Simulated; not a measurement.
Electronic density of states of amorphous Ti₂₀O₄₃Al₂, density 3.65 g/cm³, on a 2×2×2 Γ-centred mesh with a Gaussian width of 0.1 eV; energies count from the Fermi level, whose place inside the gap is arbitrary. Cell and mesh are small, so fine structure isn't converged. All values below come from PBE, scalar-relativistic without spin-orbit coupling (plane waves to 420 eV, PAW). Sampling: a 2×2×2 Γ-centred mesh; Fermi-Dirac width 0.02 eV; no spin polarisation. At PBE the levels at the filled edge of the gap are localised (band-tail or defect states).

Preparation: random packing, a CHGNet melt and quench, and a DFT relaxation. O atoms were pushed apart under 1.9 Å during the dynamics, to hinder bonds among them. The hot cell started wider than the set density and was brought back towards it in steps. It is the lowest in DFT energy of 2 quenches. It is a model cell: composition and starting density were chosen by hand, and all elements were melted together. No dispersion term was used. Its density started from a set value of 3.56 and ended at 3.65 g/cm³. The quench (nominally 240 K/ps over its main leg) was far faster than any real one, so the model tends to hold more defects than a real film. Values belong to this one cell and scatter from quench to quench. Volume and shape were free in the relaxation. On a 2×2×2 Γ-centred mesh force components of up to 0.13 eV/Å stay, since the relaxation ran on the zone centre alone.

| E - EF (eV) | states/(eV atom) |
|---|---|
| -12.00 | 0.00 |
| -11.90 | 0.00 |
| -11.80 | 0.00 |
| -11.70 | 0.00 |
| -11.60 | 0.00 |
| -11.50 | 0.00 |
| -11.40 | 0.00 |
| -11.30 | 0.00 |
| -11.20 | 0.00 |
| -11.10 | 0.00 |
| -11.00 | 0.00 |
| -10.90 | 0.00 |
| -10.80 | 0.00 |
| -10.70 | 0.00 |
| -10.60 | 0.00 |
| -10.50 | 0.00 |
| -10.40 | 0.00 |
| -10.30 | 0.00 |
| -10.20 | 0.00 |
| -10.10 | 0.00 |
| -10.00 | 0.00 |
| -9.90 | 0.00 |
| -9.80 | 0.00 |
| -9.70 | 0.00 |
| -9.60 | 0.00 |
| -9.50 | 0.00 |
| -9.40 | 0.00 |
| -9.30 | 0.00 |
| -9.20 | 0.00 |
| -9.10 | 0.00 |
| -9.00 | 0.00 |
| -8.90 | 0.00 |
| -8.80 | 0.00 |
| -8.70 | 0.00 |
| -8.60 | 0.00 |
| -8.50 | 0.00 |
| -8.40 | 0.00 |
| -8.30 | 0.00 |
| -8.20 | 0.00 |
| -8.10 | 0.00 |
| -8.00 | 0.00 |
| -7.90 | 0.00 |
| -7.80 | 0.00 |
| -7.70 | 0.00 |
| -7.60 | 0.00 |
| -7.50 | 0.00 |
| -7.40 | 0.00 |
| -7.30 | 0.00 |
| -7.20 | 0.00 |
| -7.10 | 0.02 |
| -7.00 | 0.11 |
| -6.90 | 0.13 |
| -6.80 | 0.04 |
| -6.70 | 0.00 |
| -6.60 | 0.00 |
| -6.50 | 0.04 |
| -6.40 | 0.14 |
| -6.30 | 0.12 |
| -6.20 | 0.10 |
| -6.10 | 0.29 |
| -6.00 | 0.48 |
| -5.90 | 0.57 |
| -5.80 | 0.67 |
| -5.70 | 0.71 |
| -5.60 | 0.73 |
| -5.50 | 0.74 |
| -5.40 | 0.76 |
| -5.30 | 0.84 |
| -5.20 | 0.86 |
| -5.10 | 0.83 |
| -5.00 | 0.86 |
| -4.90 | 0.93 |
| -4.80 | 1.03 |
| -4.70 | 1.09 |
| -4.60 | 1.01 |
| -4.50 | 0.95 |
| -4.40 | 0.90 |
| -4.30 | 0.85 |
| -4.20 | 0.81 |
| -4.10 | 0.81 |
| -4.00 | 0.77 |
| -3.90 | 0.78 |
| -3.80 | 0.83 |
| -3.70 | 0.83 |
| -3.60 | 0.78 |
| -3.50 | 0.75 |
| -3.40 | 0.75 |
| -3.30 | 0.83 |
| -3.20 | 0.90 |
| -3.10 | 0.90 |
| -3.00 | 0.86 |
| -2.90 | 0.88 |
| -2.80 | 0.94 |
| -2.70 | 0.93 |
| -2.60 | 0.91 |
| -2.50 | 0.93 |
| -2.40 | 0.98 |
| -2.30 | 0.98 |
| -2.20 | 0.92 |
| -2.10 | 0.91 |
| -2.00 | 0.90 |
| -1.90 | 0.85 |
| -1.80 | 0.81 |
| -1.70 | 0.77 |
| -1.60 | 0.61 |
| -1.50 | 0.45 |
| -1.40 | 0.20 |
| -1.30 | 0.11 |
| -1.20 | 0.15 |
| -1.10 | 0.05 |
| -1.00 | 0.00 |
| -0.90 | 0.00 |
| -0.80 | 0.00 |
| -0.70 | 0.00 |
| -0.60 | 0.00 |
| -0.50 | 0.00 |
| -0.40 | 0.00 |
| -0.30 | 0.00 |
| -0.20 | 0.00 |
| -0.10 | 0.00 |
| 0.00 | 0.00 |
| 0.10 | 0.00 |
| 0.20 | 0.00 |
| 0.30 | 0.00 |
| 0.40 | 0.00 |
| 0.50 | 0.00 |
| 0.60 | 0.00 |
| 0.70 | 0.00 |
| 0.80 | 0.00 |
| 0.90 | 0.00 |
| 1.00 | 0.00 |
| 1.10 | 0.05 |
| 1.20 | 0.18 |
| 1.30 | 0.27 |
| 1.40 | 0.48 |
| 1.50 | 0.67 |
| 1.60 | 0.82 |
| 1.70 | 0.95 |
| 1.80 | 1.01 |
| 1.90 | 1.03 |
| 2.00 | 0.98 |
| 2.10 | 0.96 |
| 2.20 | 0.97 |
| 2.30 | 0.91 |
| 2.40 | 0.86 |

The level gap on this mesh is 2.38 eV; the broadening fills part of it in the curve.
